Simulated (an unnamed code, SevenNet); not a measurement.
# Lattice constant a of MgSe (P6₃mc, No. 186, 4 atoms in the cell; start mp-1018040; a measured phase of this formula has another space group) at several levels of theory

No measured value is used here.

| level (code) | value (Å) |
|---|---|
| SevenNet-0 | 4.248 |
| PBE (unnamed code) | ? |
| PBE-D4 (unnamed code) | 4.209 |
| r²SCAN-D4 (unnamed code) | 4.208 |
| HSE06 (unnamed code) | 4.228 |

Question: Some entries are withheld; supply them.

Answer: 
- PBE (unnamed code), value (Å): 4.257

SevenNet-0, PBE, PBE-D4, r²SCAN-D4, HSE06: the relaxation could not lower the start's symmetry, so the cell can be a saddle point above a distorted one. Cutoffs and k meshes differ between the levels. The unnamed code's density-functional and Hartree–Fock values are scalar-relativistic unless marked +SOC, with PAW data made under PBE.

Machine-learned potentials (SevenNet-0) are trained on DFT data: a solid inside that data is no test of them.

A start named mp-… is a Materials Project structure, which need not be a measured phase.
